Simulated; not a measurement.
1T (CdI2-type) PtTe2, treated with LDA (PAW).

Rigid layers of the crystal as relaxed at this level are moved apart or together:

```json
[
 {"run": "1", "k mesh": "12×12×8", "layer repeat (Å)": "4.92", "energy against free layers (meV/Å²)": "-29.52", "gap on the mesh (eV)": "0.000"},
 {"run": "2", "k mesh": "12×12×8", "layer repeat (Å)": "5.07", "energy against free layers (meV/Å²)": "-31.36", "gap on the mesh (eV)": "0.000"},
 {"run": "3", "k mesh": "12×12×8", "layer repeat (Å)": "5.22", "energy against free layers (meV/Å²)": "-30.65", "gap on the mesh (eV)": "0.000"},
 {"run": "4", "k mesh": "12×12×6", "layer repeat (Å)": "5.42", "energy against free layers (meV/Å²)": "-27.28", "gap on the mesh (eV)": "0.000"},
 {"run": "5", "k mesh": "12×12×6", "layer repeat (Å)": "5.72", "energy against free layers (meV/Å²)": "-21.25", "gap on the mesh (eV)": "0.000"},
 {"run": "6", "k mesh": "12×12×6", "layer repeat (Å)": "6.22", "energy against free layers (meV/Å²)": "-12.10", "gap on the mesh (eV)": "0.000"},
 {"run": "7", "k mesh": "12×12×6", "layer repeat (Å)": "7.22", "energy against free layers (meV/Å²)": "-3.81", "gap on the mesh (eV)": "0.260"},
 {"run": "8", "k mesh": "12×12×4", "layer repeat (Å)": "9.22", "energy against free layers (meV/Å²)": "-0.15", "gap on the mesh (eV)": "0.799"}
]
```

The lowest energy of these points lies at a layer repeat of 5.07 Å.

Spin–orbit coupling is not included.

Note: the cell comes from a level without a dispersion term, which matters for the spacing of layers, chains or molecules.
